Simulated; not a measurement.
# Input and output of a self-consistent single point for Mg7Cu (P-6m2, 8 atoms in the cell) (unnamed code)

Method of the run: PBEsol, PAW files made with PBE (plane waves; the unnamed code).

Input as run:

Unnamed-code input:
```yaml
crystal:
  lattice:
    - [6.196710, 0.000000, 0.000000]
    - [-3.098355, 5.366508, 0.000000]
    - [0.000000, 0.000000, 5.010700]
  atoms:
    - { symbol: Mg, position: [0.165927, 0.331853, 0.000000] }
    - { symbol: Mg, position: [0.165927, 0.834073, 0.000000] }
    - { symbol: Mg, position: [0.668147, 0.834073, 0.000000] }
    - { symbol: Mg, position: [0.989627, 0.494813, 0.500000] }
    - { symbol: Mg, position: [0.505187, 0.010373, 0.500000] }
    - { symbol: Mg, position: [0.505187, 0.494813, 0.500000] }
    - { symbol: Mg, position: [0.000000, 0.000000, 0.500000] }
    - { symbol: Cu, position: [0.666667, 0.333333, 0.000000] }
kpoints:
  mp_grid: { grid: [4, 4, 5] }
hamiltonian:
  xc: pbesol
  pseudopotentials: { paw: { folder: ./paw }, kind: paw }
scf:
  occupations: { method: gaussian, width: 0.1 }
output:
  forces: true
  eigenvalues: true
  stress: true
```

Output (repeated stretches shortened):

```
WARN the atoms were moved onto the symmetric positions of the space group found under crystal.symmetry.tolerance 1.0e-5 (fractional …
WARN basis.ecutwfc = 420 eV, the default
WARN dft: RAYON_NUM_THREADS=1 ignored (pool sized by the plan → 1); use --threads N
Pseudopotentials: kind: paw
Pseudopotential: Mg, paw, valence charge 10
Pseudopotential: Cu, paw, valence charge 19
Crystal: 8 atoms, lattice volume = 166.629 Å³
Basis set: ecut = 420 eV, 3287 PW (Γ), exchange–correlation on 90×90×72 points (8 copies of the dense FFT grid, shifted against one another)
Bands: 54, of which v1, the nominal top of the filled ones, is band 45 counted from 1 (44 counted from 0)
Symmetry: 12 space group operations
Space group: P-6m2 (ITA 187), of the structure as read, at distance tolerance 5.5e-5 Å
k-points: 12 of 80 (time reversal used)
PAW frozen core: Mg, regenerated for the run's functional, and the local potential with it
PAW frozen core: Cu, regenerated for the run's functional, and the local potential with it
Initial density: superposition of atomic densities (chi_scale 0.1, normalization cell, long waves kept (reshape's long-wave potential 0.02 eV rms))
Initial wavefunctions: pseudopotential atomic-orbital guess
Eigensolver: davidson
Functional: x = pbesol(κ = 0.804, μ = 0.12345679012345678), c = pbesol(β = 0.046)
SCF iter   1: F=—  HF=-20000.324117 eV  |F-HF|=—  |Δ(HF+E_count)|=         —  Δρ=7.30e-1  dr2=8.59e2  ethr=3.10e-3  ⟨swp⟩=9.6  Hψ=2822  notcnv=0  defer=1
all-band conjugate gradients solve this SCF's bands
preconditioner: auto → Kerker (q_TF=auto, 2.458 Å⁻¹)
SCF iter   2: F=—  HF=-19973.393496 eV  |F-HF|=—  |Δ(HF+E_count)|=    2.69e1  Δρ=5.46e-2  dr2=1.60e0  ethr=3.10e-3  ⟨swp⟩=3.9  Hψ=1696  notcnv=0  defer=34
preconditioner: auto → Resta (q_TF=auto, 2.458 Å⁻¹)
SCF iter   3: F=—  HF=-19972.619975 eV  |F-HF|=—  |Δ(HF+E_count)|=   7.74e-1  Δρ=1.87e-2  dr2=6.21e-1  ethr=1.80e-3  ⟨swp⟩=2.0  Hψ=1365  notcnv=0  defer=39
SCF iter   4: F=—  HF=-19972.757636 eV  |F-HF|=—  |Δ(HF+E_count)|=   1.38e-1  Δρ=1.20e-2  dr2=2.73e-1  ethr=6.98e-4  ⟨swp⟩=2.0  Hψ=859  notcnv=0  defer=39
SCF iter   5: F=—  HF=-19972.822598 eV  |F-HF|=—  |Δ(HF+E_count)|=   6.50e-2  Δρ=1.30e-3  dr2=1.70e-3  ethr=3.07e-4  ⟨swp⟩=2.0  Hψ=812  notcnv=0  defer=39
SCF iter   6: F=—  HF=-19972.822575 eV  |F-HF|=—  |Δ(HF+E_count)|=   2.28e-5  Δρ=2.72e-4  dr2=7.69e-5  ethr=1.91e-6  ⟨swp⟩=2.2  Hψ=1075  notcnv=0  defer=39
SCF iter   7: F=—  HF=-19972.822601 eV  |F-HF|=—  |Δ(HF+E_count)|=   2.58e-5  Δρ=7.86e-5  dr2=1.16e-5  ethr=8.64e-8  ⟨swp⟩=2.0  Hψ=860  notcnv=0  defer=39
SCF iter   8: F=—  HF=-19972.822514 eV  |F-HF|=—  |Δ(HF+E_count)|=   8.66e-5  Δρ=4.78e-5  dr2=5.59e-6  ethr=1.31e-8  ⟨swp⟩=2.0  Hψ=1144  notcnv=0  defer=39
SCF iter   9: F=—  HF=-19972.822514 eV  |F-HF|=—  |Δ(HF+E_count)|=   5.56e-7  Δρ=3.81e-5  dr2=2.50e-6  ethr=6.28e-9  ⟨swp⟩=1.1  Hψ=610  notcnv=0  defer=39
SCF iter  10: F=—  HF=-19972.822514 eV  |F-HF|=—  |Δ(HF+E_count)|=   3.07e-7  Δρ=8.86e-6  dr2=2.19e-7  ethr=2.81e-9  ⟨swp⟩=2.0  Hψ=683  notcnv=0  defer=39
SCF iter  11: F=-19972.822514 eV  HF=-19972.822514 eV  |F-HF|=5.68e-10  |Δ(HF+E_count)|=   3.26e-8  Δρ=6.49e-7  dr2=9.29e-10  ethr=1.12e-10  ⟨swp⟩=11.9  Hψ=2469  notcnv=0
SCF 1 converged in 11 iterations: F = -19972.822514 eV  dr2 = 9.29e-10
SCF converged after 11 iterations
Free energy (F): -19972.822514 eV
Harris-Foulkes:  -19972.822514 eV  (|F-HF|=5.68e-10)
Internal energy: -19972.803582 eV  (E = F + TS)
E sigma→0 (E₀):  -19972.813048 eV
Entropy (-TS):   -0.018932 eV (-2.367 meV/atom)
Fermi energy:    6.353126 eV
--- Per-component energies (eV) ---
  E_band       = -2972.941192
  E_kinetic    = 745.911594
  E_local      = -17852.470591  (includes V_loc(G=0)·N_el)
  E_nonlocal   = 2266.033346
  E_hartree    = 6615.406739
  E_xc         = -247.958218
  E_vxc        = -321.308372  (∫ρ·V_xc dr)
  E_paw        = -3810.729459  (= ΣΔE_a)
  E_vpaw       = -1041.919817  (= ΣTr[D̂ρ^β])
  E_aug_tail   = -0.000085  (compensation charges beyond the density's cutoff)
  E_ewald      = -7689.615147
  E_core_change = 0.618239  (= ΣΔE_core)
  E_smearing   = -0.018932  (= −TS)
  E_closure    = 0.000000  (closes the sum)
  Σ components = -19972.822514   (vs F -19972.822514, Δ=0.00e0)
--- Forces (eV/Å), atoms counted from 1 ---
  atom   1  Mg     0.00000000     0.01823644    -0.00000000
  atom   2  Mg     0.01579322    -0.00911822     0.00000000
  atom   3  Mg    -0.01579322    -0.00911822    -0.00000000
  atom   4  Mg    -0.05347730    -0.03087513    -0.00000000
  atom   5  Mg    -0.00000000     0.06175027    -0.00000000
  atom   6  Mg     0.05347730    -0.03087513     0.00000000
  atom   7  Mg    -0.00000000    -0.00000000    -0.00000000
  atom   8  Cu     0.00000000     0.00000000     0.00000000
  max |Σ_I F_I| component: 3.01e-17 eV/Å
--- Stress (GPa, compression-positive) ---
       -0.305018       0.000000      -0.000000
        0.000000      -0.305018       0.000000
       -0.000000       0.000000      -2.560157
  P = ⅓ Tr σ = -1.0567 GPa (-10.567 kbar)
  The stress holds the Pulay correction. Without it, at fixed plane waves, as pw.x and ABINIT print it: P = -1.0689 GPa
--- Band table (eV; the first three rows and the last of 12) ---
  k-point 0: bands = ["-105.6278", "-69.0510", "-69.0487", "-69.0487", "-68.9981", "-68.9956", "-68.9956", "-68.9178", "-63.1616", "-63.1511", "-63.1511", "-36.0167", "-36.0028", "-35.9955", "-35.9955", "-35.9955", "-35.9955", "-35.9790", [...]
  k-point 1: bands = ["-105.6278", "-69.0510", "-69.0487", "-69.0487", "-68.9981", "-68.9956", "-68.9956", "-68.9178", "-63.1616", "-63.1511", "-63.1511", "-36.0171", "-36.0015", "-35.9966", "-35.9966", "-35.9953", "-35.9953", "-35.9791", [...]
  k-point 2: bands = ["-105.6278", "-69.0509", "-69.0487", "-69.0487", "-68.9981", "-68.9956", "-68.9956", "-68.9178", "-63.1616", "-63.1511", "-63.1511", "-36.0177", "-35.9994", "-35.9975", "-35.9975", "-35.9961", "-35.9961", "-35.9792", [...]
  k-point 11: bands = ["-105.6278", "-69.0502", "-69.0494", "-69.0487", "-68.9975", "-68.9962", "-68.9956", "-68.9178", "-63.1616", "-63.1511", "-63.1511", "-36.0088", "-36.0000", "-35.9984", "-35.9976", "-35.9969", "-35.9904", "-35.9858", [...]
```

The run converged in 11 iterations.

The starting cell comes from a database of computed structures (which also holds hypothetical and non-ambient phases and stackings), without a prior relaxation at this level. Spin polarisation is off. The unnamed code's pressure includes its estimate of the finite-basis (Pulay) stress.
